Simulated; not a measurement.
Unnamed-code run on Al3Sc (P4mm, 4 atoms in the cell): self-consistent single point.

Method of the run: PBE, PAW files (plane waves; the unnamed code).

```
CELL_PARAMETERS angstrom
      4.08770     0.00000     0.00000
      0.00000     4.08770     0.00000
      0.00000     0.00000     4.08770
ATOMIC_POSITIONS crystal
  Sc 0.00000 0.00000 0.01223
  Al 0.00000 0.50000 0.50000
  Al 0.50000 0.00000 0.50000
  Al 0.50000 0.50000 0.00000
```

Reference input (self-consistent single point, DFT, PBE, plane waves, PAW files): basis.ecutwfc = 30.9 Ry; kpoints.mp_grid.grid = 8 8 8; hamiltonian.xc = pbe; hamiltonian.pseudopotentials = {kind: paw} (the program's default PAW files); scf.occupations.method = fermi_dirac; scf.occupations.width = 0.0073 Ry. This run's input differs from it in these lines:

Unnamed-code input:
```diff
@@ -14,3 +14,3 @@
 kpoints:
-  mp_grid: { grid: [8, 8, 8] }
+  mp_grid: { grid: [7, 7, 7] }
 hamiltonian:
@@ -19,3 +19,3 @@
 scf:
-  occupations: { method: fermi_dirac, width: 0.0073 Ry }
+  occupations: { method: fermi_dirac, width: 0.0015 Ry }
 output:
```

Output, abridged:

```
SCF iter   1: F=—  HF=-3750.417150 eV  |F-HF|=—  |Δ(HF+E_count)|=         —  Δρ=2.63e-2  dr2=9.43e-1  ethr=3.10e-3  ⟨swp⟩=6.0  Hψ=3120  notcnv=0
all-band conjugate gradients solve this SCF's bands
preconditioner: auto → Resta (q_TF=auto, 2.223 Å⁻¹)
SCF iter   2: F=—  HF=-3750.225032 eV  |F-HF|=—  |Δ(HF+E_count)|=   1.92e-1  Δρ=1.61e-2  dr2=2.18e-1  ethr=3.10e-3  ⟨swp⟩=2.0  Hψ=1037  notcnv=0  defer=2
   [... lines left out ...]
SCF iter   4: F=—  HF=-3750.122012 eV  |F-HF|=—  |Δ(HF+E_count)|=   1.42e-2  Δρ=1.16e-3  dr2=7.79e-4  ethr=2.11e-4  ⟨swp⟩=2.1  Hψ=894  notcnv=0  defer=2
SCF iter   5: F=—  HF=-3750.121767 eV  |F-HF|=—  |Δ(HF+E_count)|=   2.45e-4  Δρ=1.59e-4  dr2=4.24e-5  ethr=3.89e-6  ⟨swp⟩=2.4  Hψ=913  notcnv=0  defer=2
SCF iter   6: F=—  HF=-3750.121692 eV  |F-HF|=—  |Δ(HF+E_count)|=   7.46e-5  Δρ=2.15e-5  dr2=3.64e-7  ethr=2.12e-7  ⟨swp⟩=2.1  Hψ=731  notcnv=0  defer=2
SCF iter   7: F=-3750.121692 eV  HF=-3750.121692 eV  |F-HF|=1.19e-9  |Δ(HF+E_count)|=   2.54e-8  Δρ=3.02e-6  dr2=4.96e-9  ethr=5.00e-10  ⟨swp⟩=5.3  Hψ=2391  notcnv=0
SCF 1 converged in 7 iterations: F = -3750.121692 eV  dr2 = 4.96e-9
Free energy (F): -3750.121692 eV
Internal energy: -3750.118470 eV  (E = F + TS)
E sigma→0 (E₀):  -3750.120081 eV
Entropy (-TS):   -0.003222 eV (-0.805 meV/atom)
Fermi energy:    9.062295 eV
--- Forces (eV/Å), atoms counted from 1 ---
  atom   1  Sc    -0.00000000     0.00000000    -0.48836297
  atom   2  Al     0.00000000     0.00000000     0.22210769
  atom   3  Al     0.00000000     0.00000000     0.22210769
  atom   4  Al     0.00000000     0.00000000     0.04415259
--- Stress (GPa, compression-positive) ---
        1.178841       0.000000      -0.000000
        0.000000       1.178841       0.000000
       -0.000000       0.000000       1.192211
  P = ⅓ Tr σ = 1.1833 GPa (11.833 kbar)
  The stress holds the Pulay correction. Without it, at fixed plane waves, as pw.x and ABINIT print it: P = 1.1542 GPa
```

The run converged in 7 iterations. Against the reference run the free energy goes up by 5.4 meV/atom, the pressure goes from 1.31 to 1.18 GPa and the largest force hardly changes (0.485 to 0.488 eV/Å).

The starting cell has typed, rounded lattice constants, without a prior relaxation at this level. Its lattice was rescaled by up to half a per cent. One atom was moved a little off its site on purpose. The unnamed code's pressure includes its estimate of the finite-basis (Pulay) stress.
